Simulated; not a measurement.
WS2: thickness series

Consider WS$_{2}$ in the 2H-MoS2 type structure (space group P6_3/mmc, No. 194; a = 3.1541 Å, c = 12.1373 Å; layered, stacked along the Cartesian z axis).

Free-standing slabs (3 atom(s) a layer) normal to the stacking axis with 15 Å of vacuum; in-plane cell relaxed.

Computed with PBE-D3(BJ) (PAW; 420 eV plane waves; no spin-orbit coupling).

Notes on the quantities. electron mass: in plane.

```tsv
variant	band gap	gap character	electron mass
base	0.88 eV	–	–
1 layer	1.92 eV	direct at K	0.31 mₑ (at K)
2 layers	(withheld)	(withheld)	–
3 layers	1.13 eV	indirect, Γ → K–Γ (50 % along)	0.58 mₑ (off the special points)
4 layers	1.04 eV	indirect, Γ → K–Γ (50 % along)	0.57 mₑ (off the special points)
```

Q: What belongs in the blanks?

A: 
- 2 layers, band gap: 1.36 eV
- 2 layers, gap character: indirect, Γ → K–Γ (47 % along)

Spin-orbit coupling, missing from the scalar runs, can matter with W. Effective masses come from finite differences of ±0.01 Å⁻¹. Stability against distortions was not tested. Labels are those of the standard path for the cell's own space group.
